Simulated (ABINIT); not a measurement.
A self-consistent single point of zinc-blende CdSe (one atom displaced, which lowers the symmetry to R3m; 2 atoms in the cell) with ABINIT.

Computed with LDA (PW92), PAW (JTH v2.0 LDA PAW) (plane waves; ABINIT).

```yaml
crystal:
  lattice:
    - [0.00000, 3.04013, 3.04013]
    - [3.04013, 0.00000, 3.04013]
    - [3.04013, 3.04013, 0.00000]
  atoms:
    - { symbol: Cd, position: [0.00475, 0.00475, 0.00475] }
    - { symbol: Se, position: [0.25000, 0.25000, 0.25000] }
```

Reference input (self-consistent single point, DFT, LDA (PW92), plane waves, PAW (JTH v2.0 LDA PAW)): pseudos = [Cd.LDA_PW-JTH.xml, Se.LDA_PW-JTH.xml]; ecut = 40 Ry; pawecutdg = 80 Ry; pawxcdev = 0; ixc = 7; occopt = 3; tsmear = 0.00036749 Ha; ngkpt = 4 4 4; nshiftk = 1; shiftk = 0 0 0; potentials = JTH v2.0 LDA PAW; nband = 14. This run's input differs from it in these lines:

```diff
@@ -23,3 +23,3 @@
 kptopt 1
-ngkpt 4 4 4
+ngkpt 6 6 6
 nshiftk 1
```

Output (repeated stretches shortened):

```
--- !BeginCycle
solver: {iscf: 17, nstep: 80, nline: 4, wfoptalg: 10, }
tolerances: {tolvrs: 1.00E-12, }
...

     iter   Etot(hartree)      deltaE(h)  residm     nres2
 ETOT  1  -57.333108495849    -5.733E+01 2.583E-01 3.532E+00
 ETOT  2  -57.392842915889    -5.973E-02 2.121E-02 5.497E-01
 ETOT  3  -57.392558180773     2.847E-04 1.570E-02 1.808E-01
 ETOT  4  -57.392802708501    -2.445E-04 7.818E-03 3.019E-02
 ETOT  5  -57.392898018799    -9.531E-05 2.603E-02 6.189E-04
   [... 9 lines left out ...]
 ETOT 15  -57.392926997950    -1.051E-09 3.467E-03 1.020E-10
 ETOT 16  -57.392926998381    -4.310E-10 7.093E-03 2.287E-11
 ETOT 17  -57.392926998560    -1.791E-10 2.018E-03 5.703E-12
 ETOT 18  -57.392926998635    -7.496E-11 4.134E-03 9.887E-13
 At SCF step   18       nres2   =  9.89E-13 < tolvrs=  1.00E-12 =>converged.

 Cartesian components of stress tensor (hartree/bohr^3)
  sigma(1 1)=  6.32586976E-05  sigma(3 2)= -1.69491571E-05
  sigma(2 2)=  6.32586976E-05  sigma(3 1)= -1.69491571E-05
  sigma(3 3)=  6.32586976E-05  sigma(2 1)= -1.69491571E-05

 ----iterations are completed or convergence reached----

 reduced coordinates (array xred) for    2 atoms
       0.004747999978      0.004747999978      0.004747999978
       0.249999998906      0.249999998906      0.249999998906
 cartesian forces (eV/Angstrom) at end:
    1     -0.14775303434087    -0.14775303434087    -0.14775303434087
    2      0.14775303434087     0.14775303434087     0.14775303434087
 frms,max,avg= 1.4775303E-01 1.4775303E-01  -9.923E-06 -9.923E-06 -9.923E-06 e/A
   [... lines left out ...]
 Fermi (or HOMO) energy (hartree) =   0.05374   Average Vxc (hartree)=  -0.33681
   [... lines left out ...]
'-kT*entropy'       : -3.50917282304317E-11
total_energy        : -5.73929264103459E+01
total_energy_eV     : -1.56174095140065E+03
...

-Cartesian components of stress tensor (GPa)         [Pressure= -1.8611E+00 GPa]
- sigma(1 1)=  1.86113483E+00  sigma(3 2)= -4.98661333E-01
- sigma(2 2)=  1.86113483E+00  sigma(3 1)= -4.98661333E-01
- sigma(3 3)=  1.86113483E+00  sigma(2 1)= -4.98661333E-01

 Calculation completed.
```

The run converged in 18 iterations. Against the reference run the free energy falls by 25.9 meV/atom, the pressure goes from -1.66 to -1.86 GPa, the largest force hardly changes (0.254 to 0.256 eV/Å) and the gap on the mesh goes from 0.287 to 0.306 eV.

The starting cell has typed, rounded lattice constants, without a prior relaxation at this level. Its lattice was rescaled by up to half a per cent. One atom was moved a little off its site on purpose. Both meshes contain Γ, where zinc-blende CdSe has its direct gap, so the gap changes here through the self-consistent density and not through a missed band edge. Two meshes alone don't show that it is converged.

Cost on one core of a shared machine: roughly 50 s.
